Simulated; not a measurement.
Model: alpha-Al2O3(0001), fully hydroxylated, (sqrt3 x sqrt3)R30 cell, 3 oxygen layers, lowest OH layer fixed; cell 8.3 x 8.3 Å at 120°; about 4 Å thick over the host's atoms, 18 atoms held. The numbers are results of PBE-D3(BJ) (plane waves to 420 eV, PAW), not measurements. Sampling: 1x1x1 k points. The slab states were run without spin polarisation. No Hubbard U. Slab thickness, cell and mesh are as stated and are not converged limits. No zero-point or entropy terms are included. Each state was relaxed from one prepared geometry.

End state of this step: H2 attacks the fragment of MoF6 (once exchanged) and HF forms. Atoms near the product:

```csv
atom,x (Å),y (Å),z (Å)
O(1),-1.797,2.868,6.144
O(2),-4.107,-1.293,6.148
O(4),-6.345,0.043,6.153
O(5),-1.575,0.059,6.137
O(7),-4.021,1.272,6.216
Al(9),-2.433,1.407,5.296
Al(14),-4.817,-0.005,4.969
O(20),-3.170,0.116,4.009
H(49),-0.830,2.859,6.297
H(50),-3.134,-1.308,6.222
H(52),-6.020,0.119,7.061
H(53),-1.562,0.098,7.110
H(55),-4.583,2.071,6.270
Mo(a0),-4.182,4.313,8.482
F(a1),-2.979,0.343,8.412
F(a2),-6.212,4.282,8.463
F(a3),-2.307,4.405,8.620
F(a4),-4.670,2.550,8.827
F(a5),-4.170,5.045,10.191
H(c0),-4.859,5.821,8.242
H(c1),-3.506,0.714,7.687
```

**Question.** What energy does it take to move HF into the gas, one a cell, with the surface relaxed behind it, and what are its closest contacts before it leaves?

**Answer.** 0.52 eV. Its closest contacts to the rest of the cell: H(c1)...O(7) 1.66 Å, F(a1)...H(53) 1.94 Å, H(c1)...H(53) 2.12 Å.
